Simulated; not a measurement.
# One structure in several materials: (110) film, 10 layers, bare

The numbers are results of PBE (plane waves to 420 eV, PAW), not measurements.

Model cells with vacuum, each cut from its own PBE crystal and relaxed in the symmetry of the start; in-plane lattice held, smallest surface cell. Spin was allowed only where a name says so.

Spin-orbit coupling is left out.

```csv
material,gap (eV)
BN (zinc blende),2.51
"SiC (zinc blende, 3C)",0.35
"GaN (zinc blende, the less common polytype)",___
InAs (zinc blende),___
ZnS (zinc blende),2.19
"AlN (zinc blende, the less common polytype)",2.72
BAs (zinc blende),0.32
BP (zinc blende),0.39
```

Q: Complete the blanks.

A: 
- GaN (zinc blende, the less common polytype), gap (eV): 1.41
- InAs (zinc blende), gap (eV): 0.23
